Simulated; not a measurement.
```xyz
16
Lattice="4.0962 4.1093 4.1093 -4.0962 4.1093 -4.1093 -4.0962 -4.1093 4.1093" Properties=species:S:1:pos:R:3 pbc="T T T"
Sc    -4.0962     0.0000     0.0000
Sc     0.0000     0.0000     0.0000
Zr     0.0000     0.0000     4.1093
Zr     0.0000     4.1093     0.0000
Al    -2.0481     0.0000     2.0424
Al    -2.0481     4.1093    -2.0669
Al    -2.0481     4.1093     2.0669
Al     2.0481     4.1093     2.0669
Al    -4.0962     2.0547     2.0547
Al     0.0000     2.0547     2.0547
Al    -4.0962    -2.0547     2.0547
Al    -4.0962     2.0547    -2.0547
Al    -2.0481     2.0424     0.0000
Al    -2.0481    -2.0669     4.1093
Al     2.0481     2.0669     4.1093
Al    -2.0481     2.0669     4.1093
```

The mixing enthalpy is taken against the end members in the Cu3Au (L1_2) type type (which need not be the stable form of Al3Sc and Al3Zr), relaxed in the same cell and mesh.

Computed with PBE (plane waves to 420 eV, PAW). Scalar-relativistic, without spin–orbit coupling. Its k-point mesh 6×6×6, Fermi–Dirac width 0.05 eV.

Task: Give the composition and order of this alloy cell, and its volume, bond lengths and mixing enthalpy.

Result: A 16-atom cell of (Sc,Zr)Al3 started in the Cu3Au (L1_2) type structure, site fractions Sc 0.500, Zr 0.500, short-range order -0.33 in the first shell of the mixed sites (0 is random, a negative value favours unlike neighbours), space group P4/mmm at the end, an ordered arrangement that its symmetry holds.
| Quantity | Value |
|---|---|
| volume per atom | 17.29 Å³ |
| Al–Sc bonds | 2.897 Å on average, from 2.892 to 2.906 (24) |
| Al–Zr bonds | 2.908 Å on average, from 2.906 to 2.910 (24) |
| mixing enthalpy per site of the mixed sublattice | -41 meV |
| departure of the mean lattice parameter from Vegard's line | under 0.15 %, inside the noise of the relaxations |
